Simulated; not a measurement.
The parent structure is ZrO2 in the fluorite structure (space group Fm-3m, No. 225).

```xyz
3
Lattice="0.0000 2.5320 2.5320 2.5320 0.0000 2.5320 2.5320 2.5320 0.0000" Properties=species:S:1:pos:R:3 pbc="T T T"
Zr     0.0000     0.0000     0.0000
O      1.2660     1.2660     1.2660
O      3.7981     3.7981     3.7981
```

The other end (x = 1) is ZrC$_{2}$ in the fluorite structure (space group Fm-3m, No. 225; a hypothetical phase, not in the database extracts checked): 12.36 Å³/atom, gap zero; this end may not be an ambient phase.

All numbers come from DFT with PBEsol, PAW potentials and a 420 eV plane-wave cutoff, no spin-orbit coupling.

Before the change:

The shortest interatomic distance is 2.193 Å.

Perturbation: C replaces 50.0 % of the O, ordered in a cell of 6 atoms (starting symmetry P4/nmm) and fully relaxed.

Tabulated Pauling electronegativity and covalent radius: O 3.44, 0.66 Å; C 2.55, 0.76 Å.

Starting cell:

```yaml
crystal:
  lattice:
    - [0.00000, -2.59061, -2.59061]
    - [0.00000, -2.59061, 2.59061]
    - [-5.18121, 0.00000, 0.00000]
  atoms:
    - { symbol: Zr, position: [0.00000, 0.00000, 0.00000] }
    - { symbol: Zr, position: [0.50000, 0.50000, 0.50000] }
    - { symbol: O, position: [0.50000, 0.00000, 0.75000] }
    - { symbol: C, position: [0.00000, 0.50000, 0.25000] }
    - { symbol: C, position: [0.50000, 0.00000, 0.25000] }
    - { symbol: O, position: [0.00000, 0.50000, 0.75000] }
```

Task: What does the calculation give for the mixing energy after the change?

Result: The mixing energy amounts to -0.01 eV/atom (to 0.01 eV only: unlike meshes or grids) (against an end that may be hypothetical).

Task: What does the calculation give for the shortest interatomic distance after the change?

Result: The shortest interatomic distance decreases by 0.054 Å to 2.139 Å.

Task: Predict the new deviation of the volume from the linear.

Result: The deviation of the volume from the linear (Vegard-type) interpolation is +0.7 %.

Each cell is one ordered arrangement of few atoms, which overstates ordering effects compared with a random alloy. Stability against distortions was not tested. The final runs are not spin-polarised. ZrC2 has a high density of states at the Fermi level and may be magnetic at this level. Under x(C) = 0.5, 6 atoms, P4/nmm the cell changed shape so far that it is another structure. This is not the structure that ZrO2 has at room temperature and ambient pressure. The zero or small gap of ZrCO can change with the level of theory.
